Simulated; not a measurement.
Start from PbTiO$_{3}$ (space group P4mm, No. 99; a = 3.860 Å, c = 4.260 Å). Axes: x, y, z lie along a, b, c of the conventional cell.

Method: PBEsol, PAW, cutoff 420 eV, no spin-orbit coupling.

Perturbation: the cell is compressed by 3.93 % along x with no lateral relaxation; the atoms relax in the strained cell.

Task: Predict the stress tensor and what it implies for the stiffness.

Result: Stress of the strained cell less that of the base (GPa, compression positive):
```
  10.85    0.00    0.00
   0.00    4.71    0.00
   0.00    0.00    3.66
```

Then −Δσ_ii/ε with ε = -0.0393 gives secant stiffness values (nonlinear terms included at this strain): C11 ≈ 276 GPa, C12 ≈ 120 GPa and C13 ≈ 93 GPa.

As a check, the harmonic strain energy −½ V₀ Δσ:ε is 17 meV/atom; the computed energy rise is 16 meV/atom.

No phonon test of stability was made. All final runs are without spin polarisation.
